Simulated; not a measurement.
The starting structures come from a database of crystals and need not be the phases stable at ambient conditions.

 Where the default PAW files enter, the runs use the earlier of the program's two default sets.

By LDA and PBEsol, the system below comes out a metal.

Consider the following.

```
Ag
1.0
    2.92230     0.00000     0.00000
    0.00000     4.70166     0.00000
    1.46115     0.00000     2.53079
Ag
2
Direct
  0.33333   0.75000   0.33333
  0.66667   0.25000   0.66667
```

Space group of this cell: P6_3/mmc, hcp (Mg type). The cell is taken as given; by PBEsol its mean pressure is -4.3 GPa.

The current runs along the normal of the first two printed vectors, which is the (100) plane of the usual hexagonal cell (c as third vector) and (001) in the cell as printed. G/A is the ballistic conductance per area. All runs by the program, plane waves and PAW, without spin-orbit coupling; the base is PBEsol. The conductance is sampled on a 32 × 20 mesh of k-points across the current, whose convergence wasn't tested. Differences as small as those between the base and the runs strained across the current may be sampling noise, so the values show the size of G/A better than its fine trend with strain.

| run | mean pressure (GPa) | G/A, both spins (10¹⁵ S/m²) |
|---|---|---|
| base | -4.3 | 0.87 |
| all lengths scaled by 0.98 | 2.5 | ? |
| all lengths scaled by 1.02 | -8.9 | 0.84 |
| lda in place of pbesol | -8.8 | 0.87 |
| lengths across the current scaled by 0.98, ions clamped | 0.1 | 0.85 |
| lengths across the current scaled by 1.02, ions clamped | -7.5 | 0.85 |
| lengths along the current scaled by 0.97, ions clamped | -1.1 | ? |
| lengths along the current scaled by 1.03, ions clamped | -6.6 | ? |

Question: Complete the blanks.

Answer: 
- all lengths scaled by 0.98, G/A, both spins (10¹⁵ S/m²): 0.88
- lengths along the current scaled by 0.97, ions clamped, G/A, both spins (10¹⁵ S/m²): 0.88
- lengths along the current scaled by 1.03, ions clamped, G/A, both spins (10¹⁵ S/m²): 0.82
